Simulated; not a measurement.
Start of a relaxation of In(As,Sb) alloy cell In8As5Sb3 (zinc blende start), prepared with a machine-learned potential:

```xyz
16
Lattice="0.0000 6.3546 6.3546 6.3546 0.0000 6.3546 6.3563 6.3563 -0.0017" Properties=species:S:1:pos:R:3 pbc="T T T"
In    -0.1937    -0.0073     0.0073
In     3.2680     3.2790    -0.0907
In     3.1700    -0.0073     3.3710
In     6.3628     3.1855     3.1691
In    -0.0936     3.0837     3.2709
In     3.2680     6.4453     3.0756
In     3.1700     2.9836     6.3619
In     6.4563     6.4453     6.2639
Sb     1.6297     1.5872     1.5476
As     4.7616     4.7402     1.6144
As     4.7996     1.6223     4.7323
As     7.9175     4.7402     4.7702
Sb     1.6297     4.8070     4.7674
As     4.7265     7.9038     4.8053
Sb     4.7645     4.8070     7.9021
As     7.9175     7.9389     7.9690
```

The numbers are results of PBE (plane waves to 420 eV, PAW), not measurements. Spin–orbit coupling is left out. Its k-point mesh 4×4×4, Fermi–Dirac width 0.01 eV.

Held fixed: nothing of the cell; free forces relaxed under 0.03 eV/Å.

What does it relax into, and how much energy is released?

The energy falls by 0.185 eV, and the end has space group R3m, which the start had and the run cannot lower.

```xyz
16
Lattice="0.0000 6.3570 6.3570 6.3570 0.0000 6.3570 6.3640 6.3640 -0.0070" Properties=species:S:1:pos:R:3 pbc="T T T"
In    -0.1166    -0.0011     0.0011
In     3.2327     3.2430    -0.0542
In     3.1774    -0.0011     3.2951
In     6.3705     3.1920     3.1650
In    -0.0645     3.1140     3.2430
In     3.2327     6.4112     3.1141
In     3.1774     3.0619     6.3582
In     6.4215     6.4112     6.3029
Sb     1.5953     1.5901     1.5832
As     4.7711     4.7745     1.5826
As     4.7755     1.5970     4.7601
As     7.9530     4.7745     4.7645
Sb     1.5953     4.7738     4.7669
As     4.7626     7.9411     4.7730
Sb     4.7686     4.7738     7.9403
As     7.9530     7.9496     7.9396
```
